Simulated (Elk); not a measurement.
# Input and output of a self-consistent single point for FeAl (Pm-3m, 2 atoms in the cell) (Elk)

Method: PBE, all-electron FP-LAPW, Elk's shipped species files, APW+lo basis with extra local orbitals (Elk 10.2.4).

Input as run:

```
tasks
  0

xctype
  20

tforce
  .true.

rgkmax
  7.5

gmaxvr
  18.0

lmaxapw
  10

lmaxo
  8

nxlo
  2

lorbcnd
  .true.

lradstp
  2

nrmtscf
  2.0

rmtscf
  0.97

lmaxi
  4

stype
  3

swidth
  0.00367493

scale
  5.499103023

avec
    1.0000000000    0.0000000000    0.0000000000
    0.0000000000    1.0000000000    0.0000000000
    0.0000000000    0.0000000000    1.0000000000

sppath
  'species/'

atoms
  2   : nspecies
  'Al.in'   : spfname
  1   : natoms; atposl, bfcmt below
  0.5000000000  0.5000000000  0.5000000000    0.0 0.0 0.0
  'Fe.in'   : spfname
  1   : natoms; atposl, bfcmt below
  0.0000000000  0.0000000000  0.0000000000    0.0 0.0 0.0

ngridk
  11 11 11
```

Output, abridged:

```
│ Elk code version 10.2.4 │

All units are atomic (Hartree, Bohr, etc.)

│ Ground-state run starting from atomic densities │

Lattice vectors :
   5.499103023       0.000000000       0.000000000
   0.000000000       5.499103023       0.000000000
   0.000000000       0.000000000       5.499103023

Unit cell volume      :    166.2936126
Brillouin zone volume :    1.491640055

Muffin-tin inner radius fraction :   0.1000000000E-01

Nuclei treated as point charges

Species :    1 (Al)
 parameters loaded from : Al.in
 name : aluminium
 nuclear charge    :   -13.00000000
 electronic charge :    13.00000000
 atomic mass :    49184.33492
 muffin-tin radius :    2.134000000
 number of radial points in muffin-tin :    799
 atomic positions (lattice), magnetic fields (Cartesian) :
   1 :   0.00000000  0.00000000  0.00000000    0.00000000  0.00000000  0.00000000

Species :    2 (Fe)
 parameters loaded from : Fe.in
 name : iron
 nuclear charge    :   -26.00000000
 electronic charge :    26.00000000
 atomic mass :    101799.2074
 muffin-tin radius :    2.328000000
 number of radial points in muffin-tin :    999
 atomic positions (lattice), magnetic fields (Cartesian) :
   1 :   0.50000000  0.50000000  0.50000000    0.00000000  0.00000000  0.00000000

Total number of atoms per unit cell :    2

Spin treatment :
 spin-unpolarised

Number of Bravais lattice symmetries :   48
Number of crystal symmetries         :   48
Crystal has inversion symmetry
Real symmetric eigensolver will be used

k-point grid :     11    11    11
k-point offset :    0.000000000       0.000000000       0.000000000
k-point set is reduced with full crystal symmetry group
Total number of k-points :       56

Muffin-tin radius times maximum |G+k| :    7.500000000
 using average radius
Maximum |G+k| for APW functions       :    3.361721201
Maximum (1/2)|G+k|²                   :    5.650584717
Maximum |G| for potential and density :    18.00000000
 potential will be trimmed for |G| > 2 gkmax
Constant for pseudocharge density :   10
Radial integration step length :    2

G-vector grid sizes :     32    32    32
Number of G-vectors :    16375

Maximum angular momentum used for
 APW functions                      :   10
 outer part of muffin-tin           :    8
 inner part of muffin-tin           :    4

Total nuclear charge    :   -39.00000000
Total core charge       :    14.00000000
Total valence charge    :    25.00000000
Total excess charge     :    0.000000000
Total electronic charge :    39.00000000

Effective Wigner radius, rₛ :    1.005944724

Number of empty states         :    8
Total number of valence states :   21
Total number of core states    :   14

Conduction state local-orbitals added automatically
Total number of local-orbitals :  215

Exchange-correlation functional :     20     0     0
 Perdew-Burke-Ernzerhof, Phys. Rev. Lett. 77, 3865 (1996)
 gradient requirement :    1
 generalised gradient approximation (GGA)

Smearing type :    3
 Fermi-Dirac
Smearing width :   0.3674930000E-02
Effective electronic temperature (K) :    1160.451112

Mixing type :    3
 Broyden mixing, J. Phys. A: Math. Gen. 17, L317 (1984)

Kohn-Sham potential initialised from atomic data

│ Self-consistent loop started │
│ Loop number : 1 │
 total energy                :     -1520.68890680
│ Loop number : 2 │
 total energy                :     -1520.51314374
RMS change in Kohn-Sham potential (target) :   0.4081199133     (  0.1000000000E-05)
Absolute change in total energy (target)   :   0.1757630540     (  0.1000000000E-03)
│ Loop number : 3 │
 total energy                :     -1521.31520124
RMS change in Kohn-Sham potential (target) :   0.3997098697     (  0.1000000000E-05)
Absolute change in total energy (target)   :   0.7581167329     (  0.1000000000E-03)
│ Loop number : 4 │
 total energy                :     -1518.86790077
RMS change in Kohn-Sham potential (target) :   0.2336410238     (  0.1000000000E-05)
Absolute change in total energy (target)   :    2.257771291     (  0.1000000000E-03)
│ Loop number : 5 │
 total energy                :     -1517.11634754
RMS change in Kohn-Sham potential (target) :   0.9196839867E-01 (  0.1000000000E-05)
Absolute change in total energy (target)   :    2.315996052     (  0.1000000000E-03)
│ Loop number : 6 │
 total energy                :     -1516.16316880
RMS change in Kohn-Sham potential (target) :   0.2740961364E-01 (  0.1000000000E-05)
Absolute change in total energy (target)   :    1.532177750     (  0.1000000000E-03)
│ Loop number : 7 │
 total energy                :     -1515.73506378
RMS change in Kohn-Sham potential (target) :   0.1792967575E-02 (  0.1000000000E-05)
Absolute change in total energy (target)   :   0.8111494566     (  0.1000000000E-03)
│ Loop number : 8 │
 total energy                :     -1515.68723252
RMS change in Kohn-Sham potential (target) :   0.7471639165E-03 (  0.1000000000E-05)
Absolute change in total energy (target)   :   0.2506186207     (  0.1000000000E-03)
│ Loop number : 9 │
 total energy                :     -1515.68707580
RMS change in Kohn-Sham potential (target) :   0.3579652967E-03 (  0.1000000000E-05)
Absolute change in total energy (target)   :   0.6281138013E-01 (  0.1000000000E-03)
│ Loop number : 10 │
 total energy                :     -1515.66392960
RMS change in Kohn-Sham potential (target) :   0.2536350034E-03 (  0.1000000000E-05)
Absolute change in total energy (target)   :   0.3884904136E-01 (  0.1000000000E-03)
│ Loop number : 11 │
 total energy                :     -1515.67318980
RMS change in Kohn-Sham potential (target) :   0.3131992424E-04 (  0.1000000000E-05)
Absolute change in total energy (target)   :   0.4520590228E-03 (  0.1000000000E-03)
│ Loop number : 12 │
 total energy                :     -1515.67420115
RMS change in Kohn-Sham potential (target) :   0.5754314047E-05 (  0.1000000000E-05)
Absolute change in total energy (target)   :   0.8983337852E-03 (  0.1000000000E-03)
│ Loop number : 13 │
 total energy                :     -1515.67444435
RMS change in Kohn-Sham potential (target) :   0.2067735588E-05 (  0.1000000000E-05)
Absolute change in total energy (target)   :   0.4677814302E-03 (  0.1000000000E-03)
│ Loop number : 14 │
 total energy                :     -1515.67443471
RMS change in Kohn-Sham potential (target) :   0.1713182188E-05 (  0.1000000000E-05)
Absolute change in total energy (target)   :   0.1073096023E-03 (  0.1000000000E-03)
│ Loop number : 15 │
 total energy                :     -1515.67437383
RMS change in Kohn-Sham potential (target) :   0.2316599127E-06 (  0.1000000000E-05)
Absolute change in total energy (target)   :   0.3405693997E-04 (  0.1000000000E-03)
Convergence targets achieved

│ Loop number : 16 │

Energies :
 Fermi                       :     0.324849850308
 sum of eigenvalues          :     -863.994336981
 electron kinetic            :      1533.24216791
 core electron kinetic       :      1330.68439001
 Coulomb                     :     -2974.27299002
 Coulomb potential           :     -2300.50840889
 nuclear-nuclear             :     -214.540234002
 electron-nuclear            :     -3218.95710315
 Hartree                     :      459.224347130
 Madelung                    :     -1824.01878558
 xc potential                :     -96.7280960026
 exchange                    :     -72.9115259333
 correlation                 :     -1.72838399560
 electron entropic           :    -0.363879276941E-02
 total energy                :     -1515.67437083

Density of states at Fermi energy :    82.63074729
 (states/Hartree/unit cell)

Estimated indirect band gap :   0.1507152330E-03
 from k-point     23 to k-point     54
Estimated direct band gap   :   0.1549681780E-02
 at k-point     54

Charges :
 core                        :    14.00000000
 valence                     :    25.00000000
 interstitial                :    2.683872707
 muffin-tins (core leakage)
  species :    1 (Al)
   atom    1                 :    11.23790274     (  0.6793345918E-03)
  species :    2 (Fe)
   atom    1                 :    25.07822456     (  0.2255973186E-12)
 total in muffin-tins        :    36.31612729
 total calculated charge     :    38.99919443
 total charge                :    39.00000000
 error                       :   0.8055684131E-03

│ Self-consistent loop stopped │

Forces :
 species :    1 (Al)
  atom :    1
   Hellmann-Feynman          :     0.00000000    0.00000000    0.00000000
   IBS                       :    -0.00000000    0.00000000    0.00000000
   total force               :    -0.00000000    0.00000000    0.00000000
   total magnitude           :     0.00000000
 species :    2 (Fe)
  atom :    1
   Hellmann-Feynman          :     0.00000000    0.00000000    0.00000000
   IBS                       :    -0.00000000    0.00000000    0.00000000
   total force               :     0.00000000    0.00000000    0.00000000
   total magnitude           :     0.00000000
```

The run converged in 16 iterations. The count includes the last loop, which Elk runs after its targets are met.

The starting cell has typed, rounded lattice constants, without a prior relaxation at this level. Spin polarisation is off. Values depend on the basis (sphere radii, cutoffs, local orbitals), which need not be converged. The log's line on a gap gives a spacing of levels on this mesh, which the program prints for metals too.
